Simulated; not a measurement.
Band offsets of GaAs less GaP at a (001) junction, both in the zinc blende type on the lattice of GaAs, plain interfaces, from a (GaP)4/(GaAs)10 superlattice relaxed at PBE. PBE and r2SCAN ran on that superlattice and on the bulk cells of both sides; HSE06 ran only on the bulk cells, at their PBE geometries and on a coarser mesh.

Methods: PBE (plane waves to 420 eV, PAW); r2SCAN (plane waves to 500 eV, PAW); HSE06 (plane waves to 420 eV, PAW). Geometries and values that name no level are of the first. No spin–orbit coupling; PBE gaps are too small against experiment. Its k-point mesh 8×8×1, Fermi–Dirac width 0.01 eV. HSE06 ran on meshes of its own (5×5×4); its edges and gaps are taken over the mesh and over extra points off it, mostly where PBE has its edges.

```
level                     valence offset (eV)  conduction offset (eV)   alignment
------------------------  -------------------  ----------------------  ----------
PBE                                     +0.11                   -0.64      type I
r2SCAN                                  +0.10                   -0.48      type I
HSE06 edges, PBE line-up           (withheld)              (withheld)  (withheld)
```

Task: Fill in the missing entries.

Result: 
- HSE06 edges, PBE line-up, valence offset (eV): +0.12
- HSE06 edges, PBE line-up, conduction offset (eV): -0.56
- HSE06 edges, PBE line-up, alignment: type I

Against the last row, PBE's valence offset differs by -0.01 eV and its conduction offset by -0.08 eV (PBE less that row).
